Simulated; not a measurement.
Density of states of CsPbI₃ (Pnma, 20 atoms in the cell).

```
CELL_PARAMETERS angstrom
     10.65045     0.00000     0.00000
      0.00000     4.84714     0.00000
      0.00000     0.00000    18.03120
ATOMIC_POSITIONS crystal
  Cs 0.08128 0.75000 0.67212
  Cs 0.91872 0.25000 0.32788
  Cs 0.41872 0.25000 0.17212
  Cs 0.58128 0.75000 0.82788
  Pb 0.16185 0.25000 0.93922
  Pb 0.83815 0.75000 0.06078
  Pb 0.33815 0.75000 0.43922
  Pb 0.66185 0.25000 0.56078
  I  0.33721 0.75000 0.00204
  I  0.66279 0.25000 0.99796
  I  0.16279 0.25000 0.50204
  I  0.83721 0.75000 0.49796
  I  0.02927 0.25000 0.11231
  I  0.97073 0.75000 0.88769
  I  0.47073 0.75000 0.61231
  I  0.52927 0.25000 0.38769
  I  0.29632 0.25000 0.78731
  I  0.70368 0.75000 0.21269
  I  0.20368 0.75000 0.28731
  I  0.79632 0.25000 0.71269
```

Computed with PBE, PAW files (plane waves).

SCF settings: basis.ecutwfc = 420 eV; kpoints.mp_grid.grid = 2 3 1; hamiltonian.xc = pbe; hamiltonian.pseudopotentials = {kind: paw} (the program's default PAW files); scf.occupations.method = fixed. Keys of the DOS step: output.dos.nscf_kmesh.grid = 3 5 2; output.dos.method = {smearing: {sigma: 0.02}} eV.

The starting cell comes from a database of computed structures (which also holds hypothetical and non-ambient phases and stackings), without a prior relaxation at this level. Spin-orbit coupling is off.

Total DOS (both spins), as means of the tabulated values in each energy bin; the zero is the program's Fermi level or highest filled level, and the curve is cut to this window:

```tsv
E (eV)	states/eV/cell
-7.88	0.00
-7.62	0.00
-7.38	45.0
-7.12	68.1
-6.88	13.0
-6.62	1.87
-6.38	0.00
-6.12	0.00
-5.88	0.00
-5.62	0.00
-5.38	0.00
-5.12	0.00
-4.88	0.00
-4.62	0.00
-4.38	0.00
-4.12	0.00
-3.88	0.00
-3.62	0.00
-3.38	0.00
-3.12	0.00
-2.88	0.00
-2.62	9.66
-2.38	15.8
-2.12	24.4
-1.88	16.5
-1.62	23.8
-1.38	23.3
-1.12	29.0
-0.88	54.0
-0.62	49.4
-0.38	23.9
-0.12	18.1
0.12	0.28
0.38	0.00
0.62	0.00
0.88	0.00
1.12	0.00
1.38	0.00
1.62	0.00
1.88	0.00
2.12	0.00
2.38	0.00
2.62	4.12
2.88	2.28
3.12	3.50
3.38	23.5
3.62	22.3
```

The gap on the SCF mesh is 2.56 eV.

Keys are those of the program.
